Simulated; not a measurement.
For ScAg (model structure, within 0.1 Å of Pm-3m, No. 221, 2 atoms in the cell), LDA (PAW) gives:

| Item | Result |
|---|---|
| bulk modulus B0 | 102 GPa |
| cohesive energy | 4.59 eV/atom |

What does PBEsol (plane waves, PAW) give for the same quantities?


- bulk modulus: 92.0 GPa (decreases by 9.8 %)
- cohesive energy: 4.12 eV/atom (decreases by 0.47 eV/atom)

Changes are worked out from the printed values.

Unless a cell is named, each level is at its own relaxed cell (LDA 18.61, PBEsol 19.35 Å³/atom).

Caveats: the bulk modulus is −V dP/dV from two relaxed cells at ±2 % in volume (LDA, PBEsol). The cohesive energy is taken against spin-polarised free atoms. The Sc atom was started with a moment of 3 μB in LDA and 1 μB in PBEsol (the real atom's ground state is a doublet, 1 μB), so part of the change in cohesive energy may come from the atom's state. The program's density-functional and Hartree–Fock values are scalar-relativistic unless marked +SOC, with PAW data made under PBE.

A model structure was made by putting elements into a prototype or built by hand; here it ended with the formula and space group of a phase in our tables.
